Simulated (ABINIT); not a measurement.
# Input and output of a self-consistent single point for Al (Fm-3m, 1 atom in the cell) (ABINIT)

Method: PBE, norm-conserving pseudopotentials (PseudoDojo nc-sr-05 PBE standard) (plane waves; ABINIT).

This input was run:

```
# Al, PseudoDojo nc-sr-05 PBE standard
pp_dirpath "./"
pseudos "Al.upf"
acell 2.9159301747 2.9159301747 2.9159301747 Angstrom
rprim
         0.0000000000    0.7071067812    0.7071067812
         0.7071067812    0.0000000000    0.7071067812
         0.7071067812    0.7071067812    0.0000000000
natom 1
ntypat 1
znucl 13
typat 1
xcart
         0.0000000000    0.0000000000    0.0000000000
      Angstrom
ecut 40 Ry
occopt 7
tsmear 0.00183747
nband 7
kptopt 1
ngkpt 11 11 11
nshiftk 1
shiftk 0 0 0
nstep 60
toldfe 1.0e-09
prtwf 0
prtden 0
enunit 2
```

The program printed (abridged):

```
 Symmetries : space group Fm -3 m (#225); Bravais cF (face-center cubic)

 -outvars: echo values of preprocessed input variables --------
            acell      5.5103094528E+00  5.5103094528E+00  5.5103094528E+00 Bohr
             ecut      2.00000000E+01 Hartree
           enunit           2
              ixc     -101130
         kptrlatt       11    0    0      0   11    0      0    0   11
          kptrlen      6.06134040E+01
            natom           1
            nband           7
            ngfft          24      24      24
             nkpt          56
            nstep          60
             nsym          48
           ntypat           1
           occopt           7
            rprim      0.0000000000E+00  7.0710678120E-01  7.0710678120E-01
                       7.0710678120E-01  0.0000000000E+00  7.0710678120E-01
                       7.0710678120E-01  7.0710678120E-01  0.0000000000E+00
          spgroup         225
           toldfe      1.00000000E-09 Hartree
           tsmear      1.83747000E-03 Hartree
            typat      1
            znucl       13.00000

== DATASET  1 ==================================================================

 Real(R)+Recip(G) space primitive vectors, cartesian coordinates (Bohr,Bohr^-1):
 R(1)=  0.0000000  3.8963772  3.8963772  G(1)= -0.1283243  0.1283243  0.1283243
 R(2)=  3.8963772  0.0000000  3.8963772  G(2)=  0.1283243 -0.1283243  0.1283243
 R(3)=  3.8963772  3.8963772  0.0000000  G(3)=  0.1283243  0.1283243 -0.1283243
 Unit cell volume ucvol=  1.1830769E+02 bohr^3
 Angles (23,13,12)=  6.00000000E+01  6.00000000E+01  6.00000000E+01 degrees

 getcut: wavevector=  0.0000  0.0000  0.0000  ngfft=  24  24  24
         ecut(hartree)=     20.000   => boxcut(ratio)=   2.16349

12 -101130 2 -1 1876                          pspcod,pspxc,lmax,lloc,mmax
     nproj     2     2     2

   1.22442170E+01                                ecore*ucvol(ha*bohr**3)

_setup2: Arith. and geom. avg. npw (full set) are     505.409     505.377

--- !BeginCycle
solver: {iscf: 7, nstep: 60, nline: 4, wfoptalg: 0, }
tolerances: {toldfe: 1.00E-09, }
...

     iter   Etot(hartree)      deltaE(h)  residm     vres2
 ETOT  1  -2.3161362715835    -2.316E+00 3.781E-02 9.799E-01
 ETOT  2  -2.3173090034793    -1.173E-03 9.543E-03 4.301E-02
 ETOT  3  -2.3173140163423    -5.013E-06 2.709E-03 4.553E-04
 ETOT  4  -2.3173140969096    -8.057E-08 9.598E-04 1.475E-06
 ETOT  5  -2.3173140971310    -2.215E-10 7.837E-04 1.718E-08
 ETOT  6  -2.3173140971340    -2.976E-12 2.775E-04 4.749E-11

 At SCF step    6, etot is converged :
  for the second time, diff in etot=  2.976E-12 < toldfe=  1.000E-09

 Cartesian components of stress tensor (hartree/bohr^3)
  sigma(1 1)=  1.48132759E-04  sigma(3 2)=  0.00000000E+00
  sigma(2 2)=  1.48132759E-04  sigma(3 1)=  0.00000000E+00
  sigma(3 3)=  1.48132759E-04  sigma(2 1)=  0.00000000E+00

 ----iterations are completed or convergence reached----

 reduced coordinates (array xred) for    1 atoms
       0.000000000000      0.000000000000      0.000000000000
 cartesian forces (eV/Angstrom) at end:
    1     -0.00000000000000    -0.00000000000000    -0.00000000000000
 frms,max,avg= 0.0000000E+00 0.0000000E+00   0.000E+00  0.000E+00  0.000E+00 e/A
 length scales=  5.510309452800  5.510309452800  5.510309452800 bohr
              =  2.915930174700  2.915930174700  2.915930174700 angstroms
 Fermi (or HOMO) energy (hartree) =   0.23526   Average Vxc (hartree)=  -0.35678
 Eigenvalues (hartree) for nkpt=  56  k points:
 kpt#   1, nband=  7, wtk=  0.00075, kpt=  0.0000  0.0000  0.0000 (reduced coord)
  -0.15977    0.68562    0.68562    0.68562    0.72375    0.72375    0.72375
      occupation numbers for kpt#   1
   2.00000    0.00000    0.00000    0.00000    0.00000    0.00000    0.00000
 prteigrs : prtvol=0 or 1, do not print more k-points.

 Fermi (or HOMO) energy (eV) =   6.40172   Average Vxc (eV)=  -9.70838
 Eigenvalues (   eV  ) for nkpt=  56  k points:
 kpt#   1, nband=  7, wtk=  0.00075, kpt=  0.0000  0.0000  0.0000 (reduced coord)
  -4.34766   18.65656   18.65656   18.65656   19.69420   19.69420   19.69420
 prteigrs : prtvol=0 or 1, do not print more k-points.

--- !EnergyTerms
comment             : Components of total free energy in Hartree
kinetic             :  8.22384850296867E-01
hartree             :  3.47219441929098E-03
xc                  : -1.06766931380790E+00
Ewald energy        : -2.64757213910322E+00
psp_core            :  1.03494685268931E-01
local_psp           :  9.71166521970120E-02
non_local_psp       :  3.71514102300037E-01
internal            : -2.31725896842898E+00
'-kT*entropy'       : -5.51287050259530E-05
total_energy        : -2.31731409713401E+00
total_energy_eV     : -6.30573234213029E+01
band_energy         :  2.33009798533133E-01
...

-Cartesian components of stress tensor (GPa)         [Pressure= -4.3582E+00 GPa]
- sigma(1 1)=  4.35821550E+00  sigma(3 2)=  0.00000000E+00
- sigma(2 2)=  4.35821550E+00  sigma(3 1)=  0.00000000E+00
- sigma(3 3)=  4.35821550E+00  sigma(2 1)=  0.00000000E+00

 Calculation completed.
```

The run converged in 6 iterations.

The starting cell comes from a database of computed structures (which also holds hypothetical and non-ambient phases and stackings), without a prior relaxation at this level. Its lattice was rescaled by a random factor within 2.5 % of one. With a pressure of about -4 GPa the cell is away from its equilibrium volume at this level.
